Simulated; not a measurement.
The parent structure is MgTe in the zinc blende structure (space group F-43m, No. 216).

```
CELL_PARAMETERS angstrom
      0.00000     3.25469     3.25469
      3.25469     0.00000     3.25469
      3.25469     3.25469     0.00000
ATOMIC_POSITIONS crystal
  Mg 0.00000 0.00000 0.00000
  Te 0.25000 0.25000 0.25000
```

Cartesian axes are those of the cell as printed.

Level of theory: PBE (PAW, without spin-orbit coupling).

For the base:

```
Item                                        Result
-----------------------------  -------------------
Band gap                                   2.33 eV
Valence-band top at Γ          0.00, 0.00, 0.00 eV
Shortest interatomic distance              2.819 Å
```

It is then changed as follows: the cell is compressed by 0.50 % along z with no lateral relaxation, atoms relaxed at fixed cell.

**Question.** What does the calculation give for the band gap after the change?

**Answer.** The band gap grows by 0.01 eV to 2.34 eV.

**Question.** What happens to the valence-band top at Γ?

**Answer.** The valence-band top at Γ (three highest levels, from the VBM) changes from 0.00, 0.00, 0.00 eV to 0.00, -0.01, -0.01 eV.

**Question.** Estimate the effect on the shortest interatomic distance.

**Answer.** The shortest interatomic distance falls by 0.005 Å to 2.814 Å.

With Te present, leaving out spin-orbit coupling can change the band edges. The cells carry an imposed strain or load. Whether these cells are dynamically stable was not tested.
